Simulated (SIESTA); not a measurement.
A self-consistent single point of K₂Se (Fm-3m, 3 atoms in the cell) with SIESTA.

Computed with GGA PBEsol, numerical atomic orbitals DZP, PseudoDojo PBEsol standard norm-conserving potentials (rewritten from UPF to PSML) run with SIESTA.

```
K2Se
1.0
    0.00000     3.83595     3.83595
    3.83595     0.00000     3.83595
    3.83595     3.83595     0.00000
K Se
2 1
Direct
  0.25000   0.25000   0.25000
  0.75000   0.75000   0.75000
  0.00000   0.00000   0.00000
```

Reference input (self-consistent single point, DFT, LDA PW92, numerical atomic orbitals DZP, PseudoDojo LDA standard norm-conserving potentials (rewritten from UPF to PSML)): XC.functional = LDA; XC.authors = PW92; potentials = PseudoDojo LDA standard; PAO.BasisSize = DZP; PAO.EnergyShift = 0.01 Ry; MeshCutoff = 350 Ry; kgrid.MonkhorstPack = 8 8 8; OccupationFunction = FD; ElectronicTemperature = 10 K; MaxSCFIterations = 150; SCF.Mixer.Method = Broyden; SCF.Mixer.Weight = 0.1. This run's input differs from it in these lines:

```diff
@@ -1,2 +1,2 @@
-# files in the folder: K.psml Se.psml (PseudoDojo LDA standard)
+# files in the folder: K.psml Se.psml (PseudoDojo PBEsol standard)
 SystemName  K2Se
@@ -23,4 +23,4 @@
 
-XC.functional                LDA
-XC.authors                   PW92
+XC.functional                GGA
+XC.authors                   PBEsol
 PAO.BasisSize                DZP
```

Log, with long lists cut:

```
        iscf     Eharris(eV)        E_KS(eV)     FreeEng(eV)     dDmax    Ef(eV) dHmax(eV)
   scf:    1    -4926.641734    -4927.348885    -4927.348885  0.505161 -4.726337  4.307405
   scf:    2    -4927.924174    -4927.646509    -4927.646509  0.025712 -4.431765  3.134569
   scf:    3    -4928.336298    -4928.115265    -4928.115265  0.077466 -5.443068  0.807982
   scf:    4    -4928.118212    -4928.118439    -4928.118439  0.014346 -3.858795  0.598312
   scf:    5    -4928.139624    -4928.130458    -4928.130458  0.033160 -4.248968  0.157217
   scf:    6    -4928.130894    -4928.130681    -4928.130681  0.000725 -4.259806  0.150876
   scf:    7    -4928.131710    -4928.131347    -4928.131347  0.004221 -4.221306  0.017510
   scf:    8    -4928.131357    -4928.131355    -4928.131355  0.000526 -4.215284  0.000760
   scf:    9    -4928.131354    -4928.131355    -4928.131355  0.000031 -4.214944  0.001684
   scf:   10    -4928.131355    -4928.131355    -4928.131355  0.000030 -4.215456  0.000299
SCF Convergence by DM+H criterion
max |DM_out - DM_in|         :     0.0000297012
max |H_out - H_in|      (eV) :     0.0002991252
SCF cycle converged after 10 iterations

Using DM_out to compute the final energy and forces

siesta: E_KS(eV) =            -4928.1314

siesta: E_KS - E_eggbox =     -4928.1314

siesta: Atomic forces (eV/Ang):
     1   -0.000029   -0.000029   -0.000029
     2    0.000029    0.000029    0.000029
     3   -0.000000   -0.000000   -0.000000
   Tot   -0.000000   -0.000000   -0.000000
   Max    0.000029
   Res    0.000024    sqrt( Sum f_i^2 / 3N )
   Max    0.000029    constrained

Stress tensor Voigt[x,y,z,yz,xz,xy] (kbar):        4.89        4.89        4.89       -0.33       -0.33       -0.33
(Free)E + p*V (eV/cell)    -4928.4758
Target enthalpy (eV/cell)    -4928.1314

   [... lines left out ...]
siesta: FreeEng =     -4928.131355
   [... lines left out ...]
siesta:     0.003051   -0.000205   -0.000205
siesta:    -0.000205    0.003051   -0.000205
siesta:    -0.000205   -0.000205    0.003051

siesta: Cell volume =        112.888709 Ang**3

siesta: Pressure (static):
siesta:                Solid            Molecule  Units
siesta:          -0.00003323         -0.00003324  Ry/Bohr**3
siesta:          -0.00305140         -0.00305238  eV/Ang**3
siesta:          -4.88888193         -4.89045976  kBar
```

The run converged in 10 iterations. Against the reference run the pressure goes from -1.55 to -0.49 GPa and the gap on the mesh goes from 1.644 to 1.825 eV.

The starting cell comes from a database of computed structures (which also holds hypothetical and non-ambient phases and stackings), without a prior relaxation at this level. Values carry the incompleteness of an atom-centred basis. The basis of the alkali or alkaline-earth atoms may lack their empty d shell, which can raise the gap.
